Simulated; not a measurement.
Take CdGeAs2 in the chalcopyrite structure (space group I-42d, No. 122) as the base.

```xyz
8
Lattice="-3.0237 3.0237 5.7449 3.0237 -3.0237 5.7449 3.0237 3.0237 -5.7449" Properties=species:S:1:pos:R:3 pbc="T T T"
Cd     0.0000     3.0237     2.8724
Cd     0.0000     0.0000     0.0000
Ge     3.0237     0.0000     2.8724
Ge     0.0000     0.0000     5.7449
As     1.5118     1.6734    -1.4362
As     1.5118     1.3502     4.3086
As     4.3739     1.5118     1.4362
As    -1.3502     1.5118     7.1811
```

Cartesian axes are those of the cell as printed.

Computed with DFT with PBE, PAW potentials and a 420 eV plane-wave cutoff, spin-orbit coupling left out.

Modification: the cell is compressed by 5.50 % along y with no lateral relaxation, atoms relaxed at fixed cell.

Problem. Predict the stress tensor and what it implies for the stiffness.

Solution. Stress of the strained cell less that of the base (GPa, compression positive):
```
   2.72    0.00    0.00
   0.00    4.69    0.00
   0.00    0.00    2.76
```

Then −Δσ_ii/ε with ε = -0.0550 gives secant stiffness values (nonlinear terms included at this strain): C22 ≈ 85 GPa, C12 ≈ 49 GPa and C23 ≈ 50 GPa.

As a check, the harmonic strain energy −½ V₀ Δσ:ε is 21 meV/atom; the computed energy rise is 21 meV/atom.

Whether these cells are dynamically stable was not tested.
